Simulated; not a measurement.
Base system: K in the bcc (W type) structure (space group Im-3m, No. 229; relaxed with 0.1 eV smearing).

```yaml
crystal:
  lattice:
    - [-2.64404, 2.64404, 2.64404]
    - [2.64404, -2.64404, 2.64404]
    - [2.64404, 2.64404, -2.64404]
  atoms:
    - { symbol: K, position: [0.00000, 0.00000, 0.00000] }
```

Cartesian axes are those of the cell as printed.

All numbers come from PBE (PAW; 420 eV plane waves; scalar-relativistic without spin-orbit coupling).

Strains are applied to the cell and any free atomic positions relax; under biaxial strain the out-of-plane vector relaxes too.

One change was made to it. Results:

| quantity | base | after |
|---|---|---|
| energy relative to the base (free energy F) | 0 meV/atom | 0.0 meV/atom |
| volume per atom | 73.94 Å³ | 73.83 Å³ |

Q: Which of these changes matches the shifts?
A) biaxial strain +0.50 %, plane normal [001], relaxed out of plane
B) biaxial strain −1.50 %, plane normal [001], relaxed out of plane
C) biaxial strain −2.00 %, plane normal [001], relaxed out of plane
D) biaxial strain −0.50 %, plane normal [001], relaxed out of plane
E) biaxial strain +2.50 %, plane normal [001], relaxed out of plane

A: D, biaxial strain −0.50 %, plane normal [001], relaxed out of plane. For comparison, the volume per atom in the other runs: biaxial strain +0.50 %, plane normal [001], relaxed out of plane gives 74.06 Å³; biaxial strain +2.50 %, plane normal [001], relaxed out of plane gives 74.85 Å³; biaxial strain −2.00 %, plane normal [001], relaxed out of plane gives 73.68 Å³; biaxial strain −1.50 %, plane normal [001], relaxed out of plane gives 73.71 Å³.

Whether these cells are dynamically stable was not tested.
